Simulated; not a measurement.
The reference is KCl in the rock salt structure (space group Fm-3m, No. 225; a = 6.3814 Å). Axes: x, y, z lie along the cube axes.

Computed with PBE/PAW, no spin-orbit coupling.

Strains are applied to the cell and any free atomic positions relax; under biaxial strain the out-of-plane vector relaxes too.

One change was made to it. Results:

```csv
quantity,base,after
electron mass,0.45 mₑ (at Γ),"0.47 mₑ out of plane, 0.45 mₑ in plane (at Γ)"
band gap,5.05 eV,4.93 eV
"pressure (mean of the normal stresses, compression positive)",0.0 kbar,-4.6 kbar
volume per atom,32.48 Å³,33.57 Å³
```

Problem. Which of these changes matches the shifts?
(A) biaxial strain −1.00 %, plane normal [001], relaxed out of plane
(B) biaxial strain +2.00 %, plane normal [001], relaxed out of plane
(C) biaxial strain +1.50 %, plane normal [001], relaxed out of plane

Solution. B, biaxial strain +2.00 %, plane normal [001], relaxed out of plane. For comparison, the electron mass in the other runs: biaxial strain −1.00 %, plane normal [001], relaxed out of plane gives 0.45 mₑ (at Γ); biaxial strain +1.50 %, plane normal [001], relaxed out of plane gives 0.46 mₑ (at Γ).

Effective masses come from finite differences of ±0.01 Å⁻¹. Stability against distortions was not tested.
